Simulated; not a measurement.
## Bi2Se3: two layers a cell, second shifted by a/√3 one way, start P-3m1

Consider Bi₂Se₃ in the Bi2Te3 type structure (space group R-3m, No. 166; a = 4.145 Å, c = 29.268 Å (hexagonal axes)).

Perturbation: the layers are restacked (two layers a cell, second shifted by a/√3 one way, start P-3m1; a/√3 is a third of the long diagonal of a hexagonal layer's cell, and shifts in brackets are in units of the in-plane vectors) and relaxed.

Calculations: r2SCAN+rVV10, no spin-orbit coupling, earlier PAW set. Settings: 9×9×2 k-points, 0.05 eV Fermi–Dirac smearing, for the changed cell.

```tsv
quantity	base	changed	shift
volume per atom	29.03 Å³	30.29 Å³	+1.26 Å³
density	7.49 g/cm³	7.18 g/cm³	-0.31 g/cm³
shortest interatomic distance	2.853 Å	2.850 Å	-0.003 Å
energy relative to the base (σ→0)	0 meV/atom	+12 meV/atom	+12 meV/atom
band gap	0.60 eV	0.77 eV	+0.17 eV
gap character (in this cell's own zone, which can be folded)	direct at Γ	direct at Γ	–
```

With Bi present, leaving out spin-orbit coupling can change the band edges. Stability against distortions was not tested. k-point labels follow each cell's own Brillouin zone.
